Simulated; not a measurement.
The starting structures come from a database of crystals and need not be the phases stable at ambient conditions.

Here is the system:

```
CELL_PARAMETERS angstrom
      5.52233     0.00000     0.00000
      0.00000     5.52233     0.00000
      2.76117    -2.76117     3.92263
ATOMIC_POSITIONS crystal
  Sr 0.25000 0.25000 0.50000
  Sr 0.75000 0.75000 0.50000
  Ti 0.00000 0.00000 0.00000
  Ti 0.50000 0.50000 0.00000
  O  0.22904 0.27096 0.00000
  O  0.77096 0.72904 0.00000
  O  0.72904 0.22904 0.00000
  O  0.27096 0.77096 0.00000
  O  0.25000 0.75000 0.50000
  O  0.75000 0.25000 0.50000
```

Space group of this cell: I4/mcm. The cell is taken as given; by r2SCAN its mean pressure is -0.8 GPa.

Calculation: r2SCAN (plane waves, PAW).

The current runs along the normal of the first two printed vectors; no spin-orbit coupling. Scaled by the factor s: all lengths (ions clamped). Meshes 8×8×8 and 6×6 across the current in all rows.

```csv
s,mean pressure (GPa),band gap (eV)
0.98,12.0,?
1.00,-0.8,2.33
1.02,-10.5,2.18
```

Q: Take the slope of the band gap against ln s from the two given rows, extrapolate to s = 0.98, and say what the run there gives.

A: Slope = (2.18 − 2.33) / ln 1.02 = -7.57 eV. The line gives 2.33 + (-7.57) × ln 0.98 = 2.48 eV. The run gives 2.47 eV, which agrees with the line within the rounding of the gaps.
